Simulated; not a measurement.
An input (PBEsol-D3(BJ) (plane waves to 420 eV, PAW, no spin-orbit coupling)):

Input:
```yaml
crystal:
  lattice:
    - [1.5038016422, 0.8682202829, 4.5337862463]
    - [-1.5038016422, 0.8682202829, 4.5337862463]
    - [0, -1.7364405658, 4.5337862463]
  atoms:
    - { symbol: O, position: [0.751790534, 0.751790534, 0.751790534] }
    - { symbol: Ta, position: [0.5, 0.5, 0.5] }
    - { symbol: O, position: [0.248209466, 0.248209466, 0.248209466] }
basis: { ecutwfc: 420, ecutrho_ratio: 4, xc_grid: 2, fft_grid_basis: typed }
kpoints: { mp_grid: { grid: [18, 18, 18] } }
hamiltonian:
  xc: pbesol
  dispersion: d3bj
  pseudopotentials: { kind: paw }
scf: { occupations: { method: fermi_dirac, width: 0.05 }, convergence: { dr2_threshold: 0.0000000003 } }
output: { forces: true, stress: true }
checkpoint: { write: state.ck, write_every: 1000 }
```

Q: Which symmetry and how many k-points will the program report, and about how many plane waves at Γ?

A: Space group R-3m (ITA 166) with 12 operations, k-points 580 of 5832, and 663 plane waves at Γ.

Whether these cells are dynamically stable was not tested. No Hubbard U is applied, and correlation can decide whether such a compound is a metal. All final runs are without spin polarisation. The cell was made from TaO₂ in the CdI2 type structure (space group P-3m1, No. 164; a hypothetical phase, not in the database extracts checked; layered, stacked along the Cartesian z axis) by this change: the layers are restacked (one layer a cell, next layer shifted by a/√3 one way, start R-3m; a/√3 is a third of the long diagonal of a hexagonal layer's cell, and shifts in brackets are in units of the in-plane vectors) and relaxed.
